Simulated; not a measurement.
Consider Bi$_{2}$Se$_{3}$ in the Bi2Te3 type structure (space group R-3m, No. 166; a = 4.082 Å, c = 27.664 Å (hexagonal axes)).

The change: the layers are restacked (one layer a cell, next layer shifted by a/√3 one way, start R-3m; a/√3 is a third of the long diagonal of a hexagonal layer's cell, and shifts in brackets are in units of the in-plane vectors) and relaxed.

Levels (PAW, earlier PAW set): PBEsol-D3(BJ) (420 eV, no SOC); r2SCAN (500 eV, no spin-orbit coupling); HSE06 (420 eV, no spin-orbit coupling); PBEsol+SOC (420 eV, noncollinear with spin-orbit coupling).

The restacked crystal (a hypothetical stacking, with Se directly above Se across the gap between layers; not the parent whose cell is given above) at one geometry, relaxed with PBEsol-D3(BJ), under each level:

```tsv
level	band gap
PBEsol-D3(BJ)	0.40 eV
r2SCAN	0.76 eV
HSE06	0.91 eV
PBEsol+SOC	zero
```

Single points use the geometry relaxed with PBEsol-D3(BJ). The hybrid gap comes from the SCF mesh plus the semilocal run's edge points and a few special points and is an upper bound. The spin-orbit shifts are approximate. With Bi present, leaving out spin-orbit coupling can change the band edges. Stability against distortions was not tested. The runs without spin-orbit coupling are not spin-polarised. Gaps under 0.05 eV, about the width of the smearing, are given as zero. A zero or small gap of Bi2Se3 can be the functional's error rather than a property of the material.
